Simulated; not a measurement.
The reference is LiNbO₃ (space group R3c, No. 161).

```yaml
crystal:
  lattice:
    - [2.59493, 1.49819, 4.67214]
    - [-2.59493, 1.49819, 4.67214]
    - [0.00000, -2.99637, 4.67214]
  atoms:
    - { symbol: Li, position: [0.70264, 0.70264, 0.70264] }
    - { symbol: Li, position: [0.20264, 0.20264, 0.20264] }
    - { symbol: Nb, position: [0.98381, 0.98381, 0.98381] }
    - { symbol: Nb, position: [0.48381, 0.48381, 0.48381] }
    - { symbol: O, position: [0.62624, 0.87386, 0.26316] }
    - { symbol: O, position: [0.87386, 0.26316, 0.62624] }
    - { symbol: O, position: [0.26316, 0.62624, 0.87386] }
    - { symbol: O, position: [0.76316, 0.37386, 0.12624] }
    - { symbol: O, position: [0.37386, 0.12624, 0.76316] }
    - { symbol: O, position: [0.12624, 0.76316, 0.37386] }
```

Cartesian axes are those of the cell as printed.

(Cell as relaxed with PBE.)

Levels (PAW, earlier PAW set): PBE (420 eV, no spin-orbit coupling); r2SCAN (500 eV, spin-orbit coupling left out).

Each level relaxes its own structure.

```tsv
base	PBE	r2SCAN
volume per atom	10.90 Å³	10.58 Å³
lattice parameter a	5.190 Å	5.137 Å
```

It is then changed as follows: uniaxial strain ε_yy = +5.37 %, all other strain components held at zero, atoms relaxed at fixed cell.

```csv
quantity,PBE,r2SCAN
energy relative to the base (free energy F),+15 meV/atom,+17 meV/atom
"pressure (mean of the normal stresses, compression positive)",-3.98 GPa,-4.71 GPa
shortest interatomic distance,1.862 Å,1.856 Å
largest internal atomic displacement,0.113 Å,0.093 Å
```

PBE's energy relative to the base lies 1.9 meV/atom below r2SCAN's; PBE's pressure lies 0.73 GPa above r2SCAN's; PBE's shortest interatomic distance lies 0.006 Å above r2SCAN's (0.3 %); PBE's largest internal atomic displacement lies 0.020 Å above r2SCAN's. Neither level is exact; r2SCAN is the comparison here, not a measurement.

No phonon test of stability was made.
